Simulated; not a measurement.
The (331) surface of bcc Nb in its 1x1 cell, outermost plane spacing 0.38 Å in the ideal cut

All values below come from PBE (plane waves to 420 eV, PAW).

Set-up: 28 atoms, 10.3 Å thick at the start (thin: gaps and levels are the slab's own); mesh 8x4x1; 0.1 eV smearing; dipole correction on; all atoms relaxed; held to the part of the start's symmetry that mesh and held atoms allow; no spin, no spin-orbit, no U.

```yaml
surface energy (mean of both faces): 2.28 J/m^2
surface_energy_before_relaxation: 2.44 J/m²
work_function_of_the_top_face: 4.13 eV
energy_released_by_relaxation: 0.95 eV
cost: very roughly 50 core-minutes
```
